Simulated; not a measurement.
# Unnamed-code run on N2 (Amm2, 4 atoms in the cell): self-consistent single point

Method of the run: PBEsol, default PAW files made with PBE (plane waves; the unnamed code).

Input as run:

Unnamed-code input:
```yaml
crystal:
  lattice:
    - [4.104480, 0.000000, 0.000000]
    - [0.000000, 4.104480, 0.000000]
    - [0.000000, 0.000000, 5.372640]
  atoms:
    - { symbol: N, position: [0.912894, 0.912894, 0.000000] }
    - { symbol: N, position: [0.095720, 0.095720, 0.000000] }
    - { symbol: N, position: [0.595720, 0.404280, 0.500000] }
    - { symbol: N, position: [0.404280, 0.595720, 0.500000] }
basis:
  ecutwfc: 420.0
kpoints:
  mp_grid:
    grid: [6, 6, 5]
hamiltonian:
  xc: pbesol
  pseudopotentials:
    kind: paw
scf:
  occupations:
    method: fixed
output:
  forces: true
  eigenvalues: true
  stress: true
```

Output (repeated stretches shortened):

```
WARN dft: RAYON_NUM_THREADS=1 ignored (pool sized by the plan → 1); use --threads N
Pseudopotentials: kind: paw
Pseudopotential: N, paw, valence charge 5
Crystal: 4 atoms, lattice volume = 90.512 Å³
Basis set: ecut = 420 eV, 1785 PW (Γ), exchange–correlation on 60×60×72 points (8 copies of the dense FFT grid, shifted against one another)
Bands: 14, of which v1, the nominal top of the filled ones, is band 10 counted from 1 (9 counted from 0)
Symmetry: 4 space group operations
Space group: Amm2 (ITA 38), of the structure as read, at distance tolerance 4.5e-5 Å
k-points: 39 of 180 (time reversal used)
PAW frozen core: N, regenerated for the run's functional, and the local potential with it
Initial density: superposition of atomic densities (neutral atoms: chi_scale 0, normalization atom), corrected by the library's trained network
Initial wavefunctions: pseudopotential atomic-orbital guess
Eigensolver: davidson
Functional: x = pbesol(κ = 0.804, μ = 0.12345679012345678), c = pbesol(β = 0.046)
SCF iter   1: F=—  HF=-1513.775643 eV  |F-HF|=—  |Δ(HF+E_count)|=         —  Δρ=6.74e-3  dr2=3.77e-2  ethr=1.77e-3  ⟨swp⟩=3.2  Hψ=2592  notcnv=0
all-band conjugate gradients solve this SCF's bands
preconditioner: auto → none
SCF iter   2: F=—  HF=-1513.781012 eV  |F-HF|=—  |Δ(HF+E_count)|=   5.37e-3  Δρ=1.63e-3  dr2=1.82e-3  ethr=1.88e-4  ⟨swp⟩=2.3  Hψ=1268  notcnv=0  defer=75
SCF iter   3: F=—  HF=-1513.782192 eV  |F-HF|=—  |Δ(HF+E_count)|=   1.18e-3  Δρ=6.13e-4  dr2=1.82e-4  ethr=9.08e-6  ⟨swp⟩=2.0  Hψ=936  notcnv=0  defer=78
SCF iter   4: F=—  HF=-1513.782835 eV  |F-HF|=—  |Δ(HF+E_count)|=   6.44e-4  Δρ=1.18e-4  dr2=1.21e-5  ethr=9.10e-7  ⟨swp⟩=2.0  Hψ=904  notcnv=0  defer=73
SCF iter   5: F=—  HF=-1513.782809 eV  |F-HF|=—  |Δ(HF+E_count)|=   2.70e-5  Δρ=1.41e-4  dr2=1.82e-5  ethr=6.07e-8  ⟨swp⟩=2.0  Hψ=930  notcnv=0
SCF iter   6: F=-1513.782806 eV  HF=-1513.782806 eV  |F-HF|=1.56e-7  |Δ(HF+E_count)|=   2.90e-6  Δρ=9.51e-6  dr2=3.57e-8  ethr=5.00e-10  ⟨swp⟩=5.3  Hψ=2925  notcnv=0
SCF 1 converged in 6 iterations: F = -1513.782806 eV  dr2 = 3.57e-8
SCF converged after 6 iterations
Free energy (F): -1513.782806 eV
Harris-Foulkes:  -1513.782806 eV  (|F-HF|=1.56e-7)
Internal energy: -1513.782806 eV  (E = F + TS)
E sigma→0 (E₀):  -1513.782806 eV
Fermi energy:    -5.554275 eV
--- Per-component energies (eV) ---
  E_band       = -213.538112
  E_kinetic    = 502.441294
  E_local      = -1507.709601  (includes V_loc(G=0)·N_el)
  E_nonlocal   = 193.888204
  E_hartree    = 482.386312
  E_xc         = -226.952829
  E_vxc        = -288.541968  (∫ρ·V_xc dr)
  E_paw        = -491.106639  (= ΣΔE_a)
  E_vpaw       = -78.390379  (= ΣTr[D̂ρ^β])
  E_aug_tail   = 0.000346  (compensation charges beyond the density's cutoff)
  E_ewald      = -466.842289
  E_core_change = 0.112395  (= ΣΔE_core)
  E_smearing   = -0.000000  (= −TS)
  E_closure    = 0.000000  (closes the sum)
  Σ components = -1513.782806   (vs F -1513.782806, Δ=0.00e0)
--- Forces (eV/Å), atoms counted from 1 ---
  atom   1  N     -4.45351639    -4.45351639     0.00000000
  atom   2  N      4.45190443     4.45190443     0.00000000
  atom   3  N     -1.12727617     1.12884678     0.00000000
  atom   4  N      1.12884678    -1.12727617     0.00000000
  max |Σ_I F_I| component: 4.14e-5 eV/Å
--- Stress (GPa, compression-positive) ---
        4.632417       7.485016       0.000000
        7.485016       4.632417       0.000000
        0.000000       0.000000       0.286649
  P = ⅓ Tr σ = 3.1838 GPa (31.838 kbar)
  The stress holds the Pulay correction. Without it, at fixed plane waves, as pw.x and ABINIT print it: P = 2.7750 GPa
--- Band table (eV; the first three rows and the last of 39) ---
  k-point 0: bands = ["-24.3068", "-23.5702", "-8.9349", "-8.5704", "-7.7389", "-7.3660", "-7.0006", "-6.9321", "-6.5318", "-5.7458", "1.4904", "2.5099", "2.5510", "3.1430"]
  k-point 1: bands = ["-24.3063", "-23.5704", "-8.9312", "-8.5666", "-7.7254", "-7.3707", "-7.1380", "-6.9366", "-6.3673", "-5.7846", "1.5502", "2.4708", "2.5089", "3.1381"]
  k-point 2: bands = ["-24.3056", "-23.5710", "-8.9251", "-8.5606", "-7.6940", "-7.3788", "-7.3021", "-6.9447", "-6.1120", "-5.9056", "1.6753", "2.3181", "2.5016", "3.1295"]
  k-point 38: bands = ["-24.2860", "-23.5467", "-9.3009", "-8.9358", "-7.7064", "-7.5291", "-7.3204", "-7.1143", "-5.5787", "-5.5543", "2.1055", "2.6947", "3.0401", "3.7056"]
```

The run converged in 6 iterations.

The starting cell comes from a database of computed structures (which also holds hypothetical and non-ambient phases and stackings), without a prior relaxation at this level. Its lattice was rescaled by up to half a per cent. One atom was moved a little off its site on purpose. With a pressure of about 3 GPa the cell is away from its equilibrium volume at this level. Forces in this geometry exceed 1 eV/Å. The unnamed code's pressure includes its estimate of the finite-basis (Pulay) stress.
